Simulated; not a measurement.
For ZrCl2 (R3m, No. 160), PBE-D3(BJ) (PAW) gives:

| Quantity | Result |
|---|---|
| equilibrium lattice constant a | 3.374 Å |
| c axis length | 19.296 Å |

What does r²SCAN-D4 (plane waves, PAW) give for the same quantities?


- lattice constant a: 3.397 Å (increases by 0.7 %)
- lattice parameter c: 19.692 Å (increases by 2.1 %)

Changes are worked out from the printed values.

Unless a cell is named, each level is at its own relaxed cell (PBE-D3(BJ) 21.14, r²SCAN-D4 21.86 Å³/atom).

The program's density-functional and Hartree–Fock values are scalar-relativistic unless marked +SOC, with PAW data made under PBE.
